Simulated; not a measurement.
Consider a (10-10) superlattice of 5 layers of InAs and 1 of CdS (both in the wurtzite type), in-plane lattice that of InAs; the cell holds In10As10Cd2S2 (InAs held in this type, which need not be the stable form).

All values below come from PBE (plane waves to 420 eV, PAW). Spin–orbit coupling is left out; PBE gaps are too small against experiment. Its k-point mesh 7×5×2, Fermi–Dirac width 0.01 eV.

Problem. Predict its period and gap.

Solution. 
```
Quantity                                                                                                                   Value
----------------------------------------------------------------------  --------------------------------------------------------
period                                                                                                                   22.40 Å
in-plane lattice vector                                                                                                  4.368 Å
strain of bulk CdS held on this lattice, in plane and along the normal                           +4.08 and +5.02 %, then -4.38 %
PBE gap of the superlattice over the mesh and listed points off it      under 0.05 eV, a closing that PBE's small gaps can cause
```
